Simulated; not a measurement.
Take SnTe in the rock salt structure (space group Fm-3m, No. 225; a = 6.3712 Å) as the base. Axes: x, y, z lie along the cube axes.

The change: biaxial strain +0.19 %, plane normal [110], relaxed out of plane (Cartesian); in-plane vectors clamped, the third vector and the atoms free.

Levels (PAW, earlier PAW set): r2SCAN (500 eV, without spin-orbit coupling); HSE06 (420 eV, no spin-orbit coupling); HSE06+SOC (420 eV, spin-orbit coupling included).

One geometry, relaxed with r2SCAN, under each level:

| level | band gap | lowest conduction level above the VBM at special points |
|---|---|---|
| r2SCAN | 0.12 eV | R 0.12 eV; S 0.14 eV; W 0.83 eV; Γ 3.32 eV |
| HSE06 | 0.23 eV | R 0.23 eV; S 0.25 eV; W 1.09 eV; Γ 3.75 eV |
| HSE06+SOC | 0.02 eV | – |

A biaxial case was relaxed in a doubled cell and then solved in the primitive one. Single points use the geometry relaxed with r2SCAN. HSE06 was sampled on its mesh, a few special points and the semilocal edge points, so its gap is an upper bound. The spin-orbit shifts are approximate. With Te present, leaving out spin-orbit coupling can change the band edges. Whether these cells are dynamically stable was not tested. The smearing was 0.05 eV with r2SCAN and 0.01 eV with HSE06, so the 0.02 eV gap with spin-orbit coupling is barely resolved. SnTe is truly a narrow-gap semiconductor, with band edges inverted at L in the rock salt structure. The gaps here carry no sign, so they don't tell whether a level gives the inverted or the normal order. k-point labels follow each cell's own Brillouin zone.
